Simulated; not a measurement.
Start from Ni in the fcc (Cu type) structure (space group Fm-3m, No. 225; a = 3.5206 Å; ferromagnetic; relaxed with 0.1 eV smearing). Axes: x, y, z lie along the cube axes.

Structures relaxed with the program, PBE, PAW, cutoff 420 eV, without spin-orbit coupling.

Base:

Simulated powder pattern, Cu Kα1, λ = 1.54056 Å (kinematic, ideal powder, no thermal factors, no anomalous dispersion; the 8 strongest lines at most, above 2 %, up to 2θ = 90°):

```csv
2θ (°),I/Imax (%),hkl
44.54,100,(111)
51.90,47,(200)
76.46,26,(220)
```

One thing is altered: tensile biaxial strain of 0.93 % in the plane normal to [111], as in epitaxy on a mismatched substrate; the out-of-plane cell vector and the atoms relax.

After the change:

Simulated powder pattern, Cu Kα1, λ = 1.54056 Å (kinematic, ideal powder, no thermal factors, no anomalous dispersion; the 8 strongest lines at most, above 2 %, up to 2θ = 90°):

```json
[
 {"2θ (°)": "44.18", "I/Imax (%)": "100", "hkl": "(1 1 -1)"},
 {"2θ (°)": "44.80", "I/Imax (%)": "32", "hkl": "(111)"},
 {"2θ (°)": "51.66", "I/Imax (%)": "61", "hkl": "(200)"},
 {"2θ (°)": "75.63", "I/Imax (%)": "18", "hkl": "(2 0 -2)"},
 {"2θ (°)": "76.52", "I/Imax (%)": "17", "hkl": "(220)"}
]
```

The indices refer to the base's conventional cell; one index is shown for lines that coincide. The space group is now R-3m (No. 166).

The magnetic state is the one reached from the starting moments; the real material's order can differ, and small cells can't hold many antiferromagnetic ones. Whether these cells are dynamically stable was not tested.
